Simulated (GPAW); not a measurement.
```
CaGaN
1.0
    3.57006     0.00000     0.00000
    0.00000     3.57006     0.00000
    0.00000     0.00000     7.51493
Ca Ga N
2 2 2
Direct
  0.50000   0.00000   0.64921
  0.00000   0.50000   0.35079
  0.00000   0.50000   0.91869
  0.50000   0.00000   0.08131
  0.00000   0.50000   0.67284
  0.50000   0.00000   0.32716
```

Method: PBEsol, GPAW PAW datasets PBEsol (made by gpaw-setup) (plane waves; GPAW 25.7.0).

The set-up and first iterations of a GPAW log for CaGaN (P4/nmm, 6 atoms in the cell):

```
Input parameters:
  convergence: {density: 1e-05}
  kpts: {gamma: True,
         size: (8, 8, 4)}
  maxiter: 120
  mode: {ecut: 950.0,
         name: pw}
  nbands: -14
  occupations: {name: methfessel-paxton,
                order: 0,
                width: 0.136}
  symmetry: {symmorphic: False,
             tolerance: 0.0005}
  xc: PBEsol

species:
  Ca:
    name: Calcium
    Z: 20.0
    valence: 10
    core: 10
    charge: 0.0
    file: Ca.PBEsol.gz

    # Using partial waves for Ca as LCAO basis

  Ga:
    name: Gallium
    Z: 31.0
    valence: 3
    core: 28
    charge: 0.0
    file: Ga.PBEsol.gz

    # Using partial waves for Ga as LCAO basis

  N:
    name: Nitrogen
    Z: 7.0
    valence: 5
    core: 2
    charge: 0.0
    file: N.PBEsol.gz

    # Using partial waves for N as LCAO basis

Reference energy: -145615.916125  # eV

Spin-paired calculation

Convergence criteria:
   [... lines left out ...]
  old densities: 5
  Damping of long wavelength oscillations: 50

Hamiltonian:
  XC and Coulomb potentials evaluated on a 56*56*108 grid
  External potential:
    NoExternalPotential

XC parameters: PBEsol with 2 nearest neighbor stencil

Number of atoms: 6
Number of atomic orbitals: 26
Number of bands in calculation: 32
Number of valence electrons: 36
Bands to converge: occupied

Density initialized from atomic densities
  26 bands from LCAO basis set
  6 bands from random numbers

Atomic positions and initial magnetic moments

Positions:
   0 Ca     1.785030    0.000000    4.878768    ( 0.0000,  0.0000,  0.0000)
   1 Ca     0.000000    1.785030    2.636162    ( 0.0000,  0.0000,  0.0000)
   2 Ga     0.000000    1.785030    6.903891    ( 0.0000,  0.0000,  0.0000)
   3 Ga     1.785030    0.000000    0.611039    ( 0.0000,  0.0000,  0.0000)
   4 N      0.000000    1.785030    5.056346    ( 0.0000,  0.0000,  0.0000)
   5 N      1.785030    0.000000    2.458584    ( 0.0000,  0.0000,  0.0000)

Unit cell:
           periodic     x           y           z      points  spacing
  1. axis:    yes    3.570060    0.000000    0.000000    28     0.1275
  2. axis:    yes    0.000000    3.570060    0.000000    28     0.1275
  3. axis:    yes    0.000000    0.000000    7.514930    54     0.1392

  Lengths:   3.570060   3.570060   7.514930
  Angles:   90.000000  90.000000  90.000000

Effective grid spacing dv^(1/3) = 0.1313
     iter     time        total  log10-change:
                         energy   eigst   dens
iter:   1 --:--:--   -37.434071
iter:   2 --:--:--   -35.884297   -0.88  -0.85
iter:   3 --:--:--   -33.048358   -1.08  -0.92
iter:   4 --:--:--   -33.057121   -2.46  -1.25
iter:   5 --:--:--   -33.077444   -2.06  -1.28
iter:   6 --:--:--   -33.007239   -2.86  -1.77
iter:   7 --:--:--   -33.005705   -2.57  -1.97
iter:   8 --:--:--   -32.988697   -3.35  -2.10
iter:   9 --:--:--   -32.989241c  -3.08  -2.40
iter:  10 --:--:--   -32.984187c  -3.66  -2.39
iter:  11 --:--:--   -32.984178c  -5.13  -3.12
iter:  12 --:--:--   -32.984105c  -5.97  -3.15
iter:  13 --:--:--   -32.984120c  -5.64  -3.20
iter:  14 --:--:--   -32.984131c  -6.33  -3.24
iter:  15 --:--:--   -32.984121c  -6.60  -3.27
iter:  16 --:--:--   -32.984113c  -5.96  -3.30
```

Problem. How does the run end?

Solution. The run converged in 25 iterations. Convergence of the loop says nothing yet on basis, mesh or lower states. It ends on: free energy E − TS (from the program's reference atoms) -32.9876 eV; Fermi level (on the code's own zero) 6.09 eV; largest force (vector length) 1.033 eV/Å. The log goes on:

```
iter:  17 --:--:--   -32.984111c  -6.46  -4.01
iter:  18 --:--:--   -32.984111c  -7.86c -4.53
iter:  19 --:--:--   -32.984111c  -8.67c -4.61
iter:  20 --:--:--   -32.984111c  -8.59c -4.68
iter:  21 --:--:--   -32.984111c  -8.03c -4.74
iter:  22 --:--:--   -32.984111c  -8.84c -4.68
iter:  23 --:--:--   -32.984111c  -8.57c -4.79
iter:  24 --:--:--   -32.984111c  -8.84c -4.90
iter:  25 --:--:--   -32.984111c  -9.15c -5.08c
Converged after 25 iterations.

Dipole moment: (-0.000000, -0.000000, -0.000000) |e|*Ang

Energy contributions relative to reference atoms: (reference = -145615.916125)

Kinetic:        +54.198916
Potential:      -43.028641
External:        +0.000000
XC:             -43.114980
Entropy (-ST):   -0.006985
Local:           -1.035914
SIC:             +0.000000
--------------------------
Free energy:    -32.987603
Extrapolated:   -32.984111

Showing only first 2 kpts
 Kpt  Band  Eigenvalues  Occupancy
  0    16      5.33718    2.00000
  0    17      8.17413    0.00000
  0    18      8.31862    0.00000
  0    19      8.31862    0.00000

  1    16      5.30135    2.00000
  1    17      8.03843    0.00000
  1    18      8.21319    0.00000
  1    19      8.54528    0.00000

Fermi level: 6.09037

No gap
No difference between direct/indirect transitions
Energy (eV): -32.984111

Forces in eV/Ang:
  0 Ca    0.00000    0.00000   -0.03836
  1 Ca    0.00000    0.00000    0.03836
  2 Ga   -0.00000    0.00000    0.84554
  3 Ga    0.00000    0.00000   -0.84554
  4 N     0.00000    0.00000   -1.03286
  5 N    -0.00000    0.00000    1.03286

Stress tensor:
     0.011231     0.000000     0.000000
     0.000000     0.011231     0.000000
     0.000000     0.000000    -0.027562
Stress (GPa, Voigt): [ 1.7995  1.7995 -4.4159  0.      0.      0.    ]
```

For comparison: a first run (DFT LDA (Perdew-Wang 92), plane waves, GPAW PAW datasets LDA (gpaw-data 1.0.1)) was changed to give this one (xc: LDA → PBEsol; potentials: GPAW PAW datasets PBEsol (made by gpaw-setup)), and from it to this one the largest force goes from 0.814 to 1.033 eV/Å.

The starting cell comes from a database of computed structures (which also holds hypothetical and non-ambient phases and stackings), without a prior relaxation at this level. Forces in this geometry exceed 1 eV/Å. The Ga dataset has only 3 valence electrons and keeps 3d in the core, which can distort forces along short Ga–N bonds, so they don't show by themselves that the structure is strained; a dataset with 3d in the valence would test this. The run gives no clean gap (levels at the Fermi energy touch, overlap or are partly filled at this smearing), which alone does not show that the compound is a metal.

The run was DFT PBEsol, plane waves, GPAW PAW datasets PBEsol (made by gpaw-setup). Main settings of its input:

| setting | value |
|---|---|
| mode | pw |
| ecut | 950 eV |
| xc | PBEsol |
| kpts | 8 8 4 |
| mesh shift (steps) | 0 0 0 |
| occupations.name | methfessel-paxton |
| occupations.width | 0.136 eV |
| occupations.order | 0 |
| nbands | -14 |
| convergence.density | 1e-05 e/electron |
| symmetry.symmorphic | false |
| symmetry.tolerance | 0.0005 |
